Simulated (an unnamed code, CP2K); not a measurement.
An unnamed-code input for a self-consistent single point of K3Ga (I4/mmm, 4 atoms in the cell) (DFT, LDA (PW92), plane waves, PAW files made with PBE):

Unnamed-code input:
```yaml
# K3Ga
crystal:
  lattice:
    - [-2.802560, 2.802560, 5.490193]
    - [2.802560, -2.802560, 5.490193]
    - [2.802560, 2.802560, -5.490193]
  atoms:
    - { symbol: K, position_ang: [-0.000000, 2.802560, 2.745096] }
    - { symbol: K, position_ang: [2.802560, 0.000000, 2.745096] }
    - { symbol: K, position_ang: [0.000000, 0.000000, 5.490193] }
    - { symbol: Ga, position_ang: [0.000000, 0.000000, 0.000000] }
basis:
  ecutwfc: 420.0 eV
kpoints:
  mp_grid: { grid: [6, 6, 6] }
hamiltonian:
  xc: lda
  pseudopotentials: { paw: { folder: ./paw }, kind: paw }
scf:
  occupations: { method: gaussian, width: 0.272 eV }
output:
  forces: true
  eigenvalues: true
  stress: true
```

Task: Translate this input to CP2K.

Result: This is the input that was run; spellings and numerical settings could be chosen otherwise.

```
&GLOBAL
  PROJECT bulk
  RUN_TYPE ENERGY_FORCE
  PRINT_LEVEL LOW
&END GLOBAL
&FORCE_EVAL
  METHOD Quickstep
  STRESS_TENSOR ANALYTICAL
  &DFT
    BASIS_SET_FILE_NAME BASIS_MOLOPT
    POTENTIAL_FILE_NAME GTH_POTENTIALS
    &QS
      METHOD GPW
      EPS_DEFAULT 1E-10
    &END QS
    &MGRID
      CUTOFF 600
      REL_CUTOFF 40
      NGRIDS 5
    &END MGRID
    &SCF
      SCF_GUESS ATOMIC
      EPS_SCF 1E-7
      MAX_SCF 100
      ADDED_MOS 8
      &DIAGONALIZATION
        ALGORITHM STANDARD
      &END DIAGONALIZATION
      &MIXING
        METHOD BROYDEN_MIXING
        ALPHA 0.3
        NBUFFER 8
      &END MIXING
      &SMEAR ON
        METHOD GAUSSIAN
        SIGMA [eV] 0.272
      &END SMEAR
    &END SCF
    &KPOINTS
      SCHEME MONKHORST-PACK 6 6 6
      GAMMA_CENTERED T
    &END KPOINTS
    &XC
      &XC_FUNCTIONAL PADE
      &END XC_FUNCTIONAL
    &END XC
    &PRINT
      &MO
        EIGENVALUES T
        OCCUPATION_NUMBERS T
        NDIGITS 8
        FILENAME mo
        &EACH
          QS_SCF 0
        &END EACH
        ADD_LAST NUMERIC
      &END MO
      &MULLIKEN OFF
      &END MULLIKEN
    &END PRINT
  &END DFT
  &SUBSYS
    &CELL
      A 6.77133000 0.00000000 0.00000000
      B 2.13156600 6.42707800 0.00000000
      C -4.45144800 -3.21353900 3.96341800
      PERIODIC XYZ
    &END CELL
    &COORD
      SCALED
      K        0.75000000     0.25000000     0.50000000
      K        0.25000000     0.75000000     0.50000000
      K        0.50000000     0.50000000     0.00000000
      Ga       0.00000000     0.00000000     0.00000000
    &END COORD
    &KIND K
      BASIS_SET DZVP-MOLOPT-SR-GTH-q9
      POTENTIAL GTH-PADE-q9
    &END KIND
    &KIND Ga
      BASIS_SET DZVP-MOLOPT-SR-GTH-q13
      POTENTIAL GTH-PADE-q13
    &END KIND
  &END SUBSYS
  &PRINT
    &FORCES ON
    &END FORCES
    &STRESS_TENSOR ON
    &END STRESS_TENSOR
  &END PRINT
&END FORCE_EVAL
```

Basis, cutoffs, solver keys and any potentials are the target program's own. This input uses DFT LDA (Pade form), GPW, DZVP-MOLOPT-SR-GTH basis, GTH-PADE potentials (GTH_POTENTIALS). LDA parametrisations can differ slightly between programs. Both were run: pressure -0.59 GPa in the unnamed code and -0.42 in CP2K. The unnamed code's pressure is the one without its finite-basis correction.

On the unnamed code: the starting cell comes from a database of computed structures (which also holds hypothetical and non-ambient phases and stackings), without a prior relaxation at this level. Its lattice was rescaled by a random factor within 2.5 % of one. For this run, on top of that: lattice scaled by 0.98.

On CP2K: the starting cell comes from a database of computed structures (which also holds hypothetical and non-ambient phases and stackings), without a prior relaxation at this level. Its lattice was rescaled by a random factor within 2.5 % of one. For this run, on top of that: lattice scaled by 0.98. Values carry the incompleteness of an atom-centred basis.
